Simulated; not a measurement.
A 97-atom cell of C interstitial in 2H silicon carbide, charge +1, off equilibrium (a step of a relaxation). Calculation: PBE, PAW (plane waves to 420 eV). 2×2×2 shifted k-points, spin-polarised from a moment of 1 μB. The relaxation began from the geometry relaxed at the charge before, with small random moves. Other starts of this defect can end lower.

```
97
Lattice="9.277 0.000 0.000 0.000 10.712 0.000 0.000 0.000 10.148" Properties=species:S:1:pos:R:3 pbc="T T T"
Si    -0.183     1.948     0.009
Si     0.006     3.589     2.540
Si     1.564     0.886     2.528
Si     1.548     4.457     0.025
C      0.014     1.798     1.887
C     -0.004     3.591     4.430
C      1.535     0.891     4.440
C      1.560     4.462     1.924
Si    -0.038     1.809     5.012
Si    -0.027     3.594     7.592
Si     1.436     0.902     7.356
Si     1.543     4.467     5.092
C     -0.090     1.837     6.879
C     -0.047     3.663     9.511
C      1.101     1.096     9.157
C      1.538     4.457     7.002
Si     0.009     7.119     0.018
Si    -0.004     8.902     2.571
Si     1.555     6.244     2.559
Si     1.662     9.544     0.115
C      0.009     7.133     1.923
C     -0.003     8.915     4.464
C      1.550     6.248     4.463
C      1.568     9.773     1.979
Si     0.002     7.134     5.096
Si     0.011     8.923     7.623
Si     1.548     6.242     7.630
Si     1.550     9.799     5.054
C      0.002     7.138     7.003
C      0.049     8.917     9.538
C      1.563     6.228     9.538
C      1.552     9.796     6.966
Si     3.308     1.851     0.186
Si     3.111     3.603     2.595
Si     4.681     0.882     2.594
Si     4.652     4.455     0.023
C      3.154     1.816     2.028
C      3.091     3.583     4.482
C      4.646     0.880     4.479
C      4.652     4.464     1.929
Si     3.092     1.786     5.065
Si     3.076     3.548     7.628
Si     4.614     0.889     7.621
Si     4.641     4.463     5.103
C      3.061     1.773     6.978
C      3.089     3.537     9.550
C      4.684     0.871     9.531
C      4.625     4.452     7.007
Si     3.138     7.066     0.021
Si     3.132     8.896     2.580
Si     4.657     6.243     2.564
Si     4.681     9.793     0.025
C      3.111     7.123     1.928
C      3.111     8.913     4.470
C      4.646     6.244     4.466
C      4.652     9.819     1.929
Si     3.098     7.128     5.096
Si     3.106     8.906     7.619
Si     4.642     6.237     7.627
Si     4.651     9.811     5.103
C      3.094     7.127     6.998
C      3.185     8.813     9.527
C      4.671     6.212     9.532
C      4.642     9.814     7.010
Si     6.193     1.792     0.016
Si     6.194     3.573     2.559
Si     7.738     0.885     2.537
Si     7.699     4.515     0.015
C      6.200     1.785     1.919
C      6.182     3.567     4.460
C      7.716     0.882     4.429
C      7.729     4.472     1.916
Si     6.182     1.786     5.088
Si     6.176     3.570     7.621
Si     7.704     0.900     7.593
Si     7.723     4.471     5.082
C      6.155     1.787     6.990
C      6.186     3.566     9.532
C      7.700     0.889     9.510
C      7.709     4.480     6.985
Si     6.194     7.146     0.021
Si     6.199     8.924     2.556
Si     7.734     6.250     2.559
Si     7.772     9.817     0.017
C      6.194     7.145     1.924
C      6.192     8.924     4.463
C      7.732     6.252     4.459
C      7.752     9.816     1.917
Si     6.188     7.141     5.094
Si     6.192     8.925     7.632
Si     7.723     6.258     7.621
Si     7.734     9.815     5.087
C      6.180     7.145     6.999
C      6.221     8.926     9.537
C      7.726     6.275     9.528
C      7.737     9.820     6.999
C      2.041     0.589    -0.218
```

Problem. Which atoms (counted from 1) feel the largest forces, and how much energy is released by the end of this relaxation?

Solution. 
| atom | Fx | Fy | Fz | size (eV/Å) |
|---|---|---|---|---|
| C15 | 0.24 | -0.07 | 0.03 | 0.26 |
| C97 | -0.19 | 0.08 | -0.08 | 0.22 |
| Si3 | 0.08 | 0.09 | 0.02 | 0.13 |
Relaxation lowers the energy by 0.006 eV.
